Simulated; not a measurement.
We look at the formation energy of Co2Bi3 (P4₁32) from the elements. Reaction: 2 Co (hcp) + 3 Bi (R-3m) → Co2Bi3 (P4₁32). A negative value means that the right-hand side lies lower. The value is per atom of the solid.

Co2Bi3 (P4₁32), 20 atoms in the cell; this is a structure built by hand that this text hasn't matched to a measured one; spin state with PBE: parallel moments, net moment 11.8 μB a cell, k-point mesh 6×6×6 on the run's own vectors.
```
Bi3Co2
1.0
    7.76238     0.00000     0.00000
    0.00000     7.76238     0.00000
    0.00000     0.00000     7.76238
Co Bi
8 12
Direct
  0.09629   0.09629   0.09629
  0.40371   0.90371   0.59629
  0.90371   0.59629   0.40371
  0.59629   0.40371   0.90371
  0.84629   0.34629   0.15371
  0.65371   0.65371   0.65371
  0.34629   0.15371   0.84629
  0.15371   0.84629   0.34629
  0.12500   0.19710   0.44710
  0.37500   0.80290   0.94710
  0.87500   0.69710   0.05290
  0.62500   0.30290   0.55290
  0.44710   0.12500   0.19710
  0.94710   0.37500   0.80290
  0.05290   0.87500   0.69710
  0.55290   0.62500   0.30290
  0.19710   0.44710   0.12500
  0.80290   0.94710   0.37500
  0.69710   0.05290   0.87500
  0.30290   0.55290   0.62500
```

Co (hcp, P6₃/mmc), 2 atoms in the cell; spin state with PBE: parallel moments, net moment 3.2 μB a cell, k-point mesh 30×30×16 on the run's own vectors. Conventional cell: a = 2.4934 Å, b = 2.4934 Å, c = 4.0369 Å, α = 90.00°, β = 90.00°, γ = 120.00°.

Bi (R-3m), 2 atoms in the cell, k-point mesh 16×16×16 on the run's own vectors. Conventional cell: a = 4.580 Å, b = 4.580 Å, c = 12.191 Å, α = 90.00°, β = 90.00°, γ = 120.00°.

Computed with an electronic-structure code (plane waves, PAW), the program's default PAW set, cutoff 420 eV. The structures are at rest with PBE. Neutral cells; Fermi-Dirac smearing of at most 0.10 eV in the solids, energies taken to zero width. Larger cells are relaxed on a coarser mesh till forces fall under 0.03 eV/Å, which some starts already meet. A dispersion term (D3(BJ), or D4 for r2SCAN) was computed beside these levels and is taken off wherever the name lacks it. Space groups of crystals are read within 0.01 Å. No zero-point or thermal terms. Cells are local rest points, mostly with their start's symmetry. Spin-orbit coupling is left out. No search over spin orders was made beyond those shown. Where moments are parallel, another order may lie lower.

Q: Give the value at the level PBE.

A: 0.59 eV/atom, for 2 Co (hcp) + 3 Bi (R-3m) → Co2Bi3 (P4₁32).

The program is a code for electronic structure.
